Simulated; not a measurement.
Take Ta in the bcc (W type) structure (space group Im-3m, No. 229; a = 3.3205 Å; relaxed with 0.1 eV smearing) as the base. Axes: x, y, z lie along the cube axes.

All numbers come from an electronic-structure code, PBE, PAW, cutoff 420 eV, scalar-relativistic without spin-orbit coupling.

Now apply this change: uniaxial strain ε_zz = +2.00 %, all other strain components held at zero; the atoms relax in the strained cell.

What does the calculation give for the energy relative to the base after the change?

The energy increases by 5.8 meV/atom.

Predict the new stress.

The stress (xx, yy, zz, yz, xz, xy; compression positive) amounts to (-3.0, -3.0, -4.9, 0.0, 0.0, 0.0) GPa.

Stability against distortions was not tested. All final runs are without spin polarisation.
